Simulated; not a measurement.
Input and output of a zone-centre phonon calculation for Se (P3_121, 3 atoms in the cell).

Method: LDA (PW92), default PAW files made with PBE (plane waves).

```yaml
crystal:
  lattice:
    - [2.19156, -3.79589, 0.00000]
    - [2.19156, 3.79589, 0.00000]
    - [0.00000, 0.00000, 4.96485]
  atoms:
    - { symbol: Se, position: [0.00000, 0.22500, 0.66667] }
    - { symbol: Se, position: [0.77500, 0.77500, 0.00000] }
    - { symbol: Se, position: [0.22500, 0.00000, 0.33333] }
```

Reference input (self-consistent single point, DFT, LDA (PW92), plane waves, default PAW files made with PBE): basis.ecutwfc = 420 eV; kpoints.mp_grid.grid = 7 7 5; hamiltonian.xc = lda; hamiltonian.pseudopotentials = {kind: paw} (the program's default PAW files); scf.occupations.method = fermi_dirac; scf.occupations.width = 0.01 eV. This run's input differs from it in these lines:

Input:
```diff
@@ -14,3 +14,3 @@
   mp_grid:
-    grid: [7, 7, 5]
+    grid: [12, 12, 6]
 hamiltonian:
@@ -21,8 +21,8 @@
   occupations:
-    method: fermi_dirac
-    width: 0.01 eV
-output:
-  forces: true
-  eigenvalues: true
-  stress: true
+    method: fixed
+phonons:
+  method: dfpt
+  qmesh: [1, 1, 1]
+  dielectric: true
+  rigid_motions: translations
```

Output, abridged:

```
SCF iter   1: F=—  HF=-16149.619659 eV  |F-HF|=—  |Δ(HF+E_count)|=         —  Δρ=4.89e-3  dr2=8.67e-3  ethr=1.77e-3  ⟨swp⟩=4.9  Hψ=48783  notcnv=0  defer=1147
all-band conjugate gradients solve this SCF's bands
preconditioner: auto → Resta (q_TF=auto, 2.492 Å⁻¹)
SCF iter   2: F=—  HF=-16149.617668 eV  |F-HF|=—  |Δ(HF+E_count)|=   1.99e-3  Δρ=2.65e-3  dr2=2.68e-3  ethr=1.81e-5  ⟨swp⟩=2.0  Hψ=17005  notcnv=0  defer=1307
   [... lines left out ...]
SCF iter   6: F=—  HF=-16149.617296 eV  |F-HF|=—  |Δ(HF+E_count)|=   1.38e-7  Δρ=2.78e-6  dr2=6.89e-9  ethr=5.92e-10  ⟨swp⟩=2.6  Hψ=21754  notcnv=0  defer=436
SCF iter   7: F=—  HF=-16149.617296 eV  |F-HF|=—  |Δ(HF+E_count)|=   2.92e-9  Δρ=1.23e-6  dr2=1.19e-9  ethr=1.43e-11  ⟨swp⟩=2.0  Hψ=22675  notcnv=0  defer=436
SCF iter   8: F=—  HF=-16149.617296 eV  |F-HF|=—  |Δ(HF+E_count)|=   2.43e-9  Δρ=2.71e-7  dr2=6.67e-11  ethr=1.00e-12  ⟨swp⟩=9.4  Hψ=87634  notcnv=0
SCF iter   9: F=-16149.617296 eV  HF=-16149.617296 eV  |F-HF|=3.64e-12  |Δ(HF+E_count)|=  2.73e-11  Δρ=5.35e-8  dr2=2.78e-12  ethr=1.00e-12  ⟨swp⟩=5.9  Hψ=61594  notcnv=0
SCF 1 converged in 9 iterations: F = -16149.617296 eV  dr2 = 2.78e-12
DFPT response loops at Γ: preconditioner auto → Resta (q_TF=auto, 2.492 Å⁻¹)  ε∞=8.1 (no band partly filled) …
the response loops of the zone centre start from zero, take more passes and end by a threshold …
── the response to a field inside a basis, on 12×12×6 k-points: an SCF that follows is theirs, and a resumed run solves both again ──
Crystal: 3 atoms, lattice volume = 82.604 Å³
   [... lines left out ...]
WARN: field response: ε∞ stands inside a basis, on 12×12×6 points …
WARN: on the 16×16×13 q-mesh 366 entries of the irreducible table, 1.080e0 modes per cell, the lowest at -37.02 cm⁻¹, stand at or below zero and are read as no …
Free energy (F): -16149.617296 eV
Fermi energy:    6.455969 eV
   [... lines left out ...]
  largest difference from the sums on the solved wave vectors: F 4.64e-1 eV, S 6.29e-4 and C_V 1.65e-4 eV/K
  zero-point energy: 0.069131 eV/cell   skipped modes (ω ≤ 0): 369, of them read as no rigid motion or as one in doubt …
```

The first SCF converged in 9 iterations; the run's two SCFs took 13 together. The imaginary modes in the log's warning come from interpolating the force constants of a single cell (1×1×1) and don't show that the crystal is unstable; the zero-point energy rests on the same interpolation.

Summary of the result:
- Free energy E − TS (on the zero of these files) = -16149.6173 eV
- Top of the valence band (on the code's own zero) = 6.46 eV
- Gap on the k-point mesh = 0.92 eV
- Zone-centre frequencies (cm⁻¹; negative means imaginary) = 0, 0, 0, 95, 131, 131, 224, 224, 228
- ε∞ at this k-point mesh, which may be far from converged in small-gap cells (xx, yy, zz) = 9.80, 9.80, 15.0
- Born charges at this mesh (mean of the diagonal, e) = Se 0.00, Se 0.00, Se 0.00. Only these means vanish: the tensors themselves have components of up to 0.85 e, so that modes can absorb infrared light though all atoms are of one element.

The starting cell has typed, rounded lattice constants, without a prior relaxation at this level. Its lattice was rescaled by up to half a per cent.

Cost on one core of a shared machine: roughly 10 min.
